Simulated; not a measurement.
Take SnTe in the rock salt structure (space group Fm-3m, No. 225) as the base.

```yaml
crystal:
  lattice:
    - [0.00000, 3.18483, 3.18483]
    - [3.18483, 0.00000, 3.18483]
    - [3.18483, 3.18483, 0.00000]
  atoms:
    - { symbol: Sn, position: [0.00000, 0.00000, 0.00000] }
    - { symbol: Te, position: [0.50000, 0.50000, 0.50000] }
```

Method: DFT with r2SCAN, PAW potentials and a 500 eV plane-wave cutoff, scalar-relativistic without spin-orbit coupling.

For the base:

The band gap is 0.13 eV.

Now apply this change: the cell is scaled by 1.0050 in all directions; the atoms relax in the strained cell.

Task: What happens to the energy relative to the base?

Result: The energy increases by 1.0 meV/atom.

Task: What does the calculation give for the band gap after the change?

Result: The band gap increases by 0.045 eV (0.13 eV → 0.18 eV).

Spin-orbit coupling, missing from the scalar runs, matters here: real rock salt SnTe has an inverted gap at L, which expansion first narrows, so the widening found here may not carry over. No phonon test of stability was made. SnTe is a narrow-gap semiconductor in experiment too.
